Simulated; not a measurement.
Consider Cu in the fcc (Cu type) structure (space group Fm-3m, No. 225; a = 3.577 Å; relaxed with 0.1 eV smearing). Axes: x, y, z lie along the cube axes.

Level of theory: r2SCAN, PAW, 500 eV (without spin-orbit coupling).

Before the change:

The shortest interatomic distance is 2.529 Å.

It is then changed as follows: compressive biaxial strain of 0.83 % in the plane normal to [111], as in epitaxy on a mismatched substrate; the out-of-plane cell vector and the atoms relax.

Question: Estimate the effect on the in-plane stress.

Answer: The mean in-plane stress (compression positive) comes out as +2.8 GPa.

Whether these cells are dynamically stable was not tested. The final runs are not spin-polarised.
